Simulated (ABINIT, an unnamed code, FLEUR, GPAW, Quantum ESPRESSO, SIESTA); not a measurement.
**One structure in several programs: BN (P6_3mc, 4 atoms in the cell)**

Self-consistent single point.

```
BN
1.0
    2.51308     0.00000     0.00000
   -1.25654     2.17639     0.00000
    0.00000     0.00000     4.15922
B N
2 2
Cartesian
  1.25654   0.72546   4.15806
  0.00000   1.45093   2.07845
  1.25654   0.72546   2.60068
  0.00000   1.45093   0.52107
```

Shared settings, as the unnamed code writes them: kpoints.mp_grid.grid = 5 5 3; scf.occupations.method = fermi_dirac; scf.occupations.width = 0.05 eV. Potentials and cutoffs stand in the table.

```
code                                                                                                                                model  pressure (GPa)  largest force (eV/Å)           cutoff
----------------  -----------------------------------------------------------------------------------------------------------------------  --------------  --------------------  ---------------
SIESTA            GGA PBE, numerical atomic orbitals DZP, PseudoDojo PBE standard norm-conserving potentials (rewritten from UPF to PSML)           20.77                 0.031      grid 300 Ry
unnamed                                                                                                                    PBE, PAW files           18.84                 0.005          default
Quantum ESPRESSO                                                                        PBE, SSSP 1.1.2 efficiency (PBE) pseudopotentials           18.50                 0.003            45 Ry
ABINIT                                                                                                        PBE, PAW (JTH v2.0 PBE PAW)           19.64                 0.011            26 Ha
FLEUR                                                                        PBE, all-electron FLAPW (FLEUR), scalar-relativistic valence               –                 0.012  Kmax 4.5 1/bohr
GPAW                                                                                         PBE, GPAW PAW datasets PBE (gpaw-data 1.0.1)               –                 0.008           950 eV
```

A dash marks a value that a program does not give, or that is left out as unsure.

The spread over the programs that give each value: pressure within 2.27 GPa; largest force within 0.028 eV/Å.

SIESTA uses small atom-centred bases, whose incompleteness enters pressures, forces and empty levels differently from a plane-wave cutoff. FLEUR treats all electrons, but the usual bases taken here (sphere radii, linearisation, local orbitals, empty states) were not tested for convergence, so the values are no reference for the others. The unnamed code's pressure is given at a fixed set of plane waves, as the other plane-wave codes print theirs; with its correction for the finite basis it is 19.46 GPa (the shift of 0.62 GPa shows how far the cutoff is from converged). The pressure of GPAW is left out: its cutoff lies under the one at which its stress was checked. In the pressure, SIESTA (by 1.93) lies more than 1 GPa from the median of the plane-wave programs.

This mesh misses zone-boundary points where a band edge of such crystals can lie, so no gaps are given.

On the base mesh (10 10 6) the same programs gave: the unnamed code pressure 18.73 GPa; Quantum ESPRESSO pressure 18.41 GPa; ABINIT pressure 19.54 GPa; SIESTA pressure 20.67 GPa.

The starting cell comes from a database of computed structures (which also holds hypothetical and non-ambient phases and stackings), without a prior relaxation at this level. Its lattice was rescaled by a random factor within 2.5 % of one.

Left out of this page: CP2K (on another mesh).

Keys are those of the unnamed code.
